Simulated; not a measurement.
Functionals compared on a slab of composition ScC (8 atoms a cell, 7.0 Å from the lowest to the highest atom), built from the crystal ScC of space group 225, at the in-plane lattice given, in the program (plane waves, PAW). The structure was relaxed with PBE; the other rows are single points on it. Cutoff 420 eV (500 eV for r2SCAN).

End structure:

```xyz
8
Lattice="3.3133 0.0000 0.0000 -3.3133 3.3133 0.0000 0.0000 0.0000 26.0000" Properties=species:S:1:pos:R:3 pbc="T T T"
C      0.0000     0.0000     8.0000
C     -1.6567     1.6567    10.3429
C     -0.0013    -0.0001    12.6619
C     -1.6620     1.6534    14.9708
Sc     0.0000     0.0000    10.3429
Sc    -1.6567     1.6567     8.0000
Sc    -0.0045    -0.0025    14.9915
Sc    -1.6580     1.6565    12.6750
```

Slab: 8 atoms; k 12x9x1, smearing 0.1 eV, dipole-corrected; 4 atoms held, the rest relaxed; no symmetry held; no spin, no spin-orbit, no U.

```
functional  work function of the top face (eV)  rough cost of the single point
----------  ----------------------------------  ------------------------------
PBE                                       4.13                               –
RPBE                                       ___  around 50 core-seconds (rough)
r2SCAN                                    4.23  around 90 core-seconds (rough)
```

Question: Fill in the missing entries.

Answer: 
- RPBE, work function of the top face (eV): 3.97

The program is a first-principles code.
